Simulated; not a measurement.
## Input and output of a self-consistent single point for NaTiO₂ (R-3m, 4 atoms in the cell) (unnamed code)

Computed with PBEsol, PAW files made with PBE (plane waves; the unnamed code).

Input:

Unnamed-code input:
```yaml
crystal:
  lattice:
    - [1.50659000, 0.86983000, 5.39904700]
    - [-1.50659000, 0.86983000, 5.39904700]
    - [0.00000000, -1.73966000, 5.39904700]
  atoms:
    - { symbol: Na, position: [0.00000000, 0.00000000, 0.00000000] }
    - { symbol: Ti, position: [0.50000000, 0.50000000, 0.50000000], spin: 1.0 }
    - { symbol: O, position: [0.76380700, 0.76380700, 0.76380700] }
    - { symbol: O, position: [0.23619300, 0.23619300, 0.23619300] }
kpoints:
  mp_grid:
    grid: [8, 8, 8]
hamiltonian:
  xc: pbesol
  pseudopotentials:
    paw: { folder: ./paw }
    kind: paw
magnetization:
  spin_polarized: true
scf:
  occupations:
    method: fermi_dirac
    width: 0.1
output:
  forces: true
  eigenvalues: true
  stress: true
```

Log, with long lists cut:

```
WARN basis.ecutwfc = 420 eV, the default
WARN dft: RAYON_NUM_THREADS=1 ignored (pool sized by the plan → 1); use --threads N
basis.fft_grid_basis auto: the FFT boxes are laid along the combinations [[1, 0, -1], [0, 1, -1], [0, 0, 1]] of the cell's own vectors, 3.013, 3.013 and 5.672 …
Pseudopotentials: kind: paw
Pseudopotential: Na, paw, valence charge 9
Pseudopotential: Ti, paw, valence charge 12
Pseudopotential: O, paw, valence charge 6
Crystal: 4 atoms, lattice volume = 42.452 Å³
Basis set: ecut = 420 eV, 799 PW (Γ), FFT grids on a1−a3, a2−a3, a3, exchange–correlation on 48×48×80 points (8 copies of the dense FFT grid, shifted against one another)
Bands: 21, of which v1, the nominal top of the filled ones, is band 17 counted from 1 (16 counted from 0)
Symmetry: 12 space group operations
Space group: R-3m (ITA 166), of the structure as read, at distance tolerance 3.5e-5 Å
Magnetic group: BNS 166.97 (UNI 1327), of the structure as read, at distance tolerance 3.5e-5 Å
k-points: 65 of 512
PAW frozen core: Na, regenerated for the run's functional, and the local potential with it
PAW frozen core: Ti, regenerated for the run's functional, and the local potential with it
PAW frozen core: O, regenerated for the run's functional, and the local potential with it
Initial density: superposition of atomic densities (chi_scale 0.1, normalization cell, long waves kept (reshape's long-wave potential 0.11 eV rms))
Starting moments: Σ|m| = 1 μB on 1 of 4 sites
Initial wavefunctions: pseudopotential atomic-orbital guess
Eigensolver: davidson
Functional: x = pbesol(κ = 0.804, μ = 0.12345679012345678), c = pbesol(β = 0.046)
SCF iter   1: F=—  HF=-5076.915028 eV  |F-HF|=—  |Δ(HF+E_count)|=         —  Δρ=4.61e-2 (↑4.28e-2 ↓4.61e-2)  dr2=1.35e0  dr2_m=2.38e-1  M=0.286 μB ∫|m|=0.317 μB  β_m=0.30  ethr=3.10e-3  ⟨swp⟩=4.5  Hψ=10320  notcnv=0
Mixer restart at iter 1: flushing history
all-band conjugate gradients solve this SCF's bands
preconditioner: auto → Kerker (q_TF=auto, 2.616 Å⁻¹)
spin=Collinear: Kerker preconditioning applied to the charge; magnetization (m = ρ↑ − ρ↓) channel mixes plain (no charge-response kernel on spin).
SCF iter   2: F=—  HF=-5076.617230 eV  |F-HF|=—  |Δ(HF+E_count)|=   2.98e-1  Δρ=3.03e-2 (↑2.84e-2 ↓3.03e-2)  dr2=6.20e-1  dr2_m=1.21e-1  M=0.283 μB ∫|m|=0.309 μB  β_m=0.58  ethr=3.10e-3  ⟨swp⟩=2.0  Hψ=4130  notcnv=0
SCF iter   3: F=—  HF=-5076.463136 eV  |F-HF|=—  |Δ(HF+E_count)|=   1.54e-1  Δρ=7.49e-3 (↑6.14e-3 ↓7.49e-3)  dr2=5.16e-2  dr2_m=5.79e-3  M=0.235 μB ∫|m|=0.246 μB  β_m=0.73  ethr=1.88e-3  ⟨swp⟩=2.0  Hψ=5284  notcnv=0
   [... lines left out ...]
SCF iter  10: F=—  HF=-5076.470656 eV  |F-HF|=—  |Δ(HF+E_count)|=   1.29e-6  Δρ=1.72e-5 (↑1.72e-5 ↓1.45e-5)  dr2=4.34e-7  dr2_m=4.38e-9  M=-0.001 μB ∫|m|=0.001 μB  β_m=0.95  ethr=1.61e-8  ⟨swp⟩=2.0  Hψ=4999  notcnv=0
SCF iter  11: F=—  HF=-5076.470656 eV  |F-HF|=—  |Δ(HF+E_count)|=   5.70e-8  Δρ=5.41e-6 (↑5.41e-6 ↓5.20e-6)  dr2=6.15e-8  dr2_m=3.45e-11  M=0.000 μB ∫|m|=0.000 μB  β_m=0.98  ethr=1.32e-9  ⟨swp⟩=2.0  Hψ=4815  notcnv=0
iter 12 met the thresholds in force, and the SCF goes on: an eigenvalue changes by 0.72 meV, over its tolerance of 0.50 meV (output.eigenvalues, Limitations)
SCF iter  12: F=-5076.470656 eV  HF=-5076.470656 eV  |F-HF|=1.93e-8  |Δ(HF+E_count)|=   3.84e-9  Δρ=3.00e-6 (↑3.00e-6 ↓2.98e-6)  dr2=2.55e-8  dr2_m=2.19e-12  M=-0.000 μB ∫|m|=0.000 μB  β_m=0.99  ethr=1.87e-10  ⟨swp⟩=2.0  Hψ=9446  notcnv=0
SCF iter  13: F=-5076.470656 eV  HF=-5076.470656 eV  |F-HF|=1.98e-9  |Δ(HF+E_count)|=   3.30e-9  Δρ=9.37e-7 (↑9.37e-7 ↓7.77e-7)  dr2=3.15e-9  dr2_m=5.80e-12  M=-0.000 μB ∫|m|=0.000 μB  ethr=7.73e-11  ⟨swp⟩=1.8  Hψ=8012  notcnv=0
SCF 1 converged in 13 iterations: F = -5076.470656 eV  dr2 = 3.15e-9
the search or the solves at the SCF's close seem to have found levels that the self-consistency loop had missed (the run counts 1) …
WARN: the starting moments were not kept: the SCF closed with an absolute magnetisation of 4.8e-5 μB, where they sum to 1 μB in size (1 site) …
SCF converged after 13 iterations
an eigenvalue changed by more than its tolerance at an iteration that met the thresholds in force, so the SCF went on 1 time …
Magnetization: -0.0000 μB (16.5000 up, 16.5000 down)
Absolute magnetization: 0.0000 μB (∫|ρ↑−ρ↓|, with the PAW one-centre terms)
Spin contamination: 0.0000 ħ² per cell (⟨S²⟩ above its minimum at these occupations)
Per-site moments (μB) at R_I (Å): [(-6.700026874412211e-8, 0.9675733655734875), (-3.096565986023799e-5, 0.8548390766703767), (-5.328462143416083e-7, 0.854839076670377), (-5.328462143225488e-7, 0.8548390766703767)]
Free energy (F): -5076.470656 eV
Harris-Foulkes:  -5076.470656 eV  (|F-HF|=1.98e-9)
Internal energy: -5076.399041 eV  (E = F + TS)
E sigma→0 (E₀):  -5076.434849 eV
Entropy (-TS):   -0.071615 eV (-17.904 meV/atom)
Fermi energy:    11.549828 eV
--- Per-component energies (eV) ---
  E_band       = -338.188414
  E_kinetic    = 731.272274
  E_local      = -2714.731482  (includes V_loc(G=0)·N_el)
  E_nonlocal   = 445.344129
  E_hartree    = 965.410097
  E_xc         = -294.981983
   [... lines left out ...]
       -5.936249       0.000000       0.000000
        0.000000      -5.936249      -0.000000
        0.000000      -0.000000       0.657215
  P = ⅓ Tr σ = -3.7384 GPa (-37.384 kbar)
  The stress holds the Pulay correction. Without it, at fixed plane waves, as pw.x and ABINIT print it: P = -4.1270 GPa
--- Band table (eV; the first three rows and the last of 130) ---
  k-point 0 ↑: bands = ["-46.5134", "-40.6567", "-22.8940", "-22.7178", "-22.7178", "-12.8262", "-12.6702", "-12.6702", "-8.8856", "-7.5664", "3.8392", "5.6511", "5.6511", "7.3682", "7.8212", "7.8212", "11.7439", "11.7439", "12.3735", "13.4928", "14.5927"]
  k-point 1 ↑: bands = ["-46.5040", "-40.6532", "-22.8752", "-22.7952", "-22.7329", "-12.8117", "-12.7135", "-12.6779", "-8.7121", "-7.6226", "4.0960", "5.3728", "5.7335", "7.0752", "7.5252", "7.5978", "11.7036", "12.0004", "12.4383", "13.9368", "14.5387"]
  k-point 2 ↑: bands = ["-46.4812", "-40.6448", "-22.9794", "-22.8276", "-22.7692", "-12.8154", "-12.7732", "-12.6962", "-8.3152", "-7.7295", "4.6126", "5.1355", "5.7220", "5.8837", "7.2119", "7.4427", "11.4796", "12.4925", "12.7022", "13.9066", "14.6863"]
  k-point 64 ↓: bands = ["-46.5135", "-40.6568", "-22.8931", "-22.7179", "-22.7179", "-12.8538", "-12.6703", "-12.6703", "-8.6402", "-7.8182", "4.6183", "5.6889", "5.6889", "6.1083", "7.7509", "7.7509", "11.7568", "11.7568", "12.4223", "14.6390", "14.6390"]
```

The run converged in 13 iterations.

The starting cell comes from a database of computed structures (which also holds hypothetical and non-ambient phases and stackings), without a prior relaxation at this level. The starting moments vanished: the run ended non-magnetic. The program warned that a starting moment was not kept. With a pressure of about -4 GPa the cell is away from its equilibrium volume at this level. The unnamed code's pressure includes its estimate of the finite-basis (Pulay) stress.
